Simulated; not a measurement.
AlP in the zinc blende type, held in plane at the (001) lattices named and relaxed along the normal. Left out are strains over 5 % and unequal in-plane strains.

Methods: PBE (plane waves to 420 eV, PAW); PBE with spin-orbit coupling (plane waves to 420 eV, PAW); HSE06 (plane waves to 420 eV, PAW); HSE06 with spin-orbit coupling (plane waves to 420 eV, PAW). Geometries and values that name no level are of the first. Values not marked SOC have no spin–orbit coupling; PBE gaps are too small against experiment. HSE06 ran on meshes of its own (5×5×4, 5×5×3, 4×4×3); its edges and gaps are taken over the mesh and over extra points off it, mostly where PBE has its edges.

```csv
in-plane lattice of,in-plane strain (%),strain along the normal (%)
Si -3 %,-3.640,3.40
Si -2 %,-2.650,2.49
Si -1 %,-1.660,1.56
Si,-0.6600,withheld
AlP +1 %,1.010,-1.02
Si +2 %,1.320,-1.33
Si +3 %,2.320,-2.34
GaAs,4.350,-4.48
```

**Question.** Fit y = a + b x to the rows shown by least squares, with x the second column and y the third, and predict the withheld row.

**Answer.** The fit gives a = -0.099 and b = -0.981, with a root-mean-square miss of 0.065 on the rows shown. At x = -0.6600 it predicts 0.55; the run gives 0.60, a miss of -0.05.
